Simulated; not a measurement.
We consider spinel CoV2O4, described by rVV10 (plane waves, PAW).

Run with plane-wave cutoff 520 eV, 12×12×12 k mesh, Fermi–Dirac smearing 0.05 eV, spin-polarised (started from parallel moments, but converged to a ferrimagnetic state with V moments opposite to those of Co; a negative total points along the V moments), scalar-relativistic PAW data made under PBE.

Response to compression and expansion:

```json
[
 {"V (Å³/atom)": "10.194", "P (GPa)": "7.93", "moment (μB per cell of 14 atoms)": "-1.89"},
 {"V (Å³/atom)": "10.407", "P (GPa)": "3.77", "moment (μB per cell of 14 atoms)": "-1.95"},
 {"V (Å³/atom)": "10.619", "P (GPa)": "0.00", "moment (μB per cell of 14 atoms)": "-1.98"},
 {"V (Å³/atom)": "10.832", "P (GPa)": "-3.41", "moment (μB per cell of 14 atoms)": "-1.99"},
 {"V (Å³/atom)": "11.044", "P (GPa)": "-6.48", "moment (μB per cell of 14 atoms)": "-2.00"}
]
```

Note: the magnetic order is the one reached from this single start, not the outcome of a search over orders or taken from measurement; functionals without U or exact exchange can leave correlated insulators metallic, so the missing gap need not be real.
